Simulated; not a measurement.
BaS3 (P-42₁m, No. 113)

These are PBEsol+SOC (PAW) values and carry that method's errors.

Run with plane-wave cutoff 520 eV, 6×6×8 k mesh (along the axes of the cell as run), Fermi–Dirac smearing 0.01 eV, PAW data made under PBE.

Cell (measured lattice):

```yaml
crystal:
  lattice:
    - [6.87100, 0.00000, 0.00000]
    - [0.00000, 6.87100, 0.00000]
    - [0.00000, 0.00000, 4.16810]
  atoms:
    - { symbol: Ba, position: [0.00000, 0.00000, 0.00000] }
    - { symbol: Ba, position: [0.50000, 0.50000, 0.00000] }
    - { symbol: S, position: [0.00000, 0.50000, 0.20600] }
    - { symbol: S, position: [0.50000, 0.00000, 0.79400] }
    - { symbol: S, position: [0.17970, 0.32030, 0.47600] }
    - { symbol: S, position: [0.67970, 0.17970, 0.52400] }
    - { symbol: S, position: [0.32030, 0.82030, 0.52400] }
    - { symbol: S, position: [0.82030, 0.67970, 0.47600] }
```

```
Property                                                  Value
-------------------------------------------  ------------------
band gap                                     1.33 eV (indirect)
smallest direct gap on the k points sampled             1.36 eV
```

Note: cell and atoms aren't relaxed at this level (largest force component 0.09 eV/Å, pressure -1.2 GPa).

Computed values are for the static lattice.

Cost on a shared machine: very roughly 11 core-minutes.
